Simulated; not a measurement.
For PbF₄ (I4/mmm, No. 139), PBE-D3(BJ) (PAW) gives:

```
Quantity               Value
-------------------  -------
lattice parameter a  4.355 Å
c axis length        8.227 Å
```

Q: What does r²SCAN-D4 (PAW) give for the same quantities?

A: 
- lattice constant a: 4.286 Å (drops by 1.6 %)
- lattice parameter c: 7.853 Å (drops by 4.5 %)

Changes are worked out from the printed values.

Unless a cell is named, each level is at its own relaxed cell (PBE-D3(BJ) 15.60, r²SCAN-D4 14.43 Å³/atom).

Levels without +SOC leave out spin–orbit coupling, which shifts energies and cells of such heavy elements.

The program's density-functional and Hartree–Fock values are scalar-relativistic unless marked +SOC, with PAW data made under PBE.
